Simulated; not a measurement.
Cubic perovskite TlCdF3 was calculated with PBEsol (plane waves, PAW).

Run with plane-wave cutoff 520 eV, 8×8×8 k mesh, Fermi–Dirac smearing 0.01 eV, scalar-relativistic PAW data made under PBE.

Response to compression and expansion:

| V (Å³/atom) | P (GPa) | direct gap at Γ (eV) | smallest gap on the k mesh (eV) |
|---|---|---|---|
| 16.001 | 4.84 | 7.087 | 3.514 |
| 16.341 | 3.03 | 6.850 | 3.566 |
| 16.682 | 1.42 | 6.623 | 3.612 |
| 17.022 | 0.00 | 6.406 | 3.653 |
| 17.363 | -1.26 | 6.198 | 3.688 |
| 17.703 | -2.38 | 5.999 | 3.719 |
| 18.044 | -3.37 | 5.809 | 3.744 |

The fundamental gap (3.65 eV at the equilibrium volume, with added k points) lies elsewhere than Γ–Γ.

Note: the relaxation could not lower the start's symmetry, so the cell can be a saddle point above a distorted one.

Spin–orbit coupling is not included; with these elements it can move the gap by several tenths of an eV or more.
